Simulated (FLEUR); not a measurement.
FLEUR run on La2SeO2 (P-3m1, 5 atoms in the cell): self-consistent single point.

Level of theory: PBEsol, all-electron FLAPW (FLEUR), scalar-relativistic valence.

The change in words: lattice scaled by 0.98. Reference geometry:
```yaml
crystal:
  lattice:
    - [4.08730, 0.00000, 0.00000]
    - [-2.04365, 3.53971, 0.00000]
    - [0.00000, 0.00000, 7.16384]
  atoms:
    - { symbol: La, position: [0.66667, 0.33333, 0.71158] }
    - { symbol: La, position: [0.33333, 0.66667, 0.28842] }
    - { symbol: Se, position: [0.00000, 0.00000, 0.00000] }
    - { symbol: O, position: [0.66667, 0.33333, 0.37596] }
    - { symbol: O, position: [0.33333, 0.66667, 0.62404] }
```

Reference input (self-consistent single point, DFT, PBEsol, all-electron FLAPW (FLEUR), scalar-relativistic valence): Kmax = 4 1/bohr; GmaxXC = 16 1/bohr; xcFunctional = PBEs; jspins = 1; l_soc = F; mode = hist; fermiSmearingEnergy = 0.0001 Htr; mesh (inpgen div1-3) = 8 8 4; inpgen gamma flag = true; Gmax = 16 1/bohr; numbands = 0; maxIterBroyd = 40. This run's input differs from it in these lines:

```diff
@@ -3,5 +3,5 @@
 &input film=f /
-7.7238779897 -0.0000000929 0.0000000000
--3.8619389144 6.6890746013 0.0000000000
-0.0000000000 0.0000000000 13.5376956006
+7.5694005608 -0.0000001215 0.0000000000
+-3.7847001752 6.5552932378 0.0000000000
+0.0000000000 0.0000000000 13.2669413107
 1.0
@@ -47,5 +47,5 @@
          <bravaisMatrix>
-            <row-1>    7.7238779897000001    -0.0000000929000000     0.0000000000000000</row-1>
-            <row-2>   -3.8619389144000000     6.6890746012999998     0.0000000000000000</row-2>
-            <row-3>    0.0000000000000000     0.0000000000000000    13.5376956005999993</row-3>
+            <row-1>    7.5694005608000001    -0.0000001215000000     0.0000000000000000</row-1>
+            <row-2>   -3.7847001751999998     6.5552932378000000     0.0000000000000000</row-2>
+            <row-3>    0.0000000000000000     0.0000000000000000    13.2669413107000000</row-3>
          </bravaisMatrix>
```

Log, with long lists cut:

```
 Iteration:     1   Distance:      16.88296873 me/bohr^3
 Iteration:     2   Distance:      14.04147648 me/bohr^3
 Iteration:     3   Distance:       5.75800052 me/bohr^3
 Iteration:     4   Distance:       7.61679483 me/bohr^3
 Iteration:     5   Distance:       1.44393328 me/bohr^3
   [... 11 lines left out ...]
 Iteration:    17   Distance:       0.00009465 me/bohr^3
 Iteration:    18   Distance:       0.00001812 me/bohr^3
 Iteration:    19   Distance:       0.00001560 me/bohr^3
 Iteration:    20   Distance:       0.00000093 me/bohr^3
 Reset of history
 Run finished successfully
 Stop message:
   Structural relaxation: new displacements generated

[file out, last iteration]
             iter=     21
[...]
          total density-effective poten   -3.2755519579E+04
          total charge density-energy d   -5.0488632209E+02
 Updated energy parameters for spin:           1
[...]
 fermi energy and band-weighting factors:

[...]
FERMIE:
          first approx. to ef    (T=0)  :   0.337185 htr   (energy of the highest occ. eigenvalue)
          number of occ. states  (T=0)  :        875
          first approx. to seigv (T=0)  : -15.468108 htr
          sum of weights of occ. states :  25.000000
          sum of semicore charge        :   0.000000 e
FERHIS:  Fermi-Energy by histogram:
          bandgap                     :   0.093833 htr
   [... lines left out ...]
          charge neutrality (T=0)     :   0.000000    (zero if the highest occ. eigenvalue is "entirely" occupied)
 Direct bandgap for spin            1 :   0.10245664108499625       Htr
 ---->    free energy=                    -19567.8021906928 htr
   [... lines left out ...]
 TOTAL FORCE FOR ATOM TYPE=  1  X= -3.785   Y=  2.185   Z= -3.826
                       FX_TOT= 0.000000 FY_TOT= 0.000000 FZ_TOT= 0.002131
 TOTAL FORCE FOR ATOM TYPE=  2  X=  0.000   Y=  0.000   Z=  0.000
                       FX_TOT= 0.000000 FY_TOT= 0.000000 FZ_TOT= 0.000000
 TOTAL FORCE FOR ATOM TYPE=  3  X= -3.785   Y=  2.185   Z=  4.988
                       FX_TOT= 0.000000 FY_TOT= 0.000000 FZ_TOT=-0.001559
```

The run converged in 20 iterations. FLEUR gives forces in its relaxation mode, with a further iteration, so its stop message speaks of a relaxation. 

The starting cell comes from a database of computed structures (which also holds hypothetical and non-ambient phases and stackings), without a prior relaxation at this level. For this run, on top of that: lattice scaled by 0.98. Values depend on the basis (sphere radii, cutoffs, local orbitals), which need not be converged.

These are the values that this program gave, and no reference: the default basis lacks the next d shell.

Cost on one core of a shared machine: roughly 5 min.
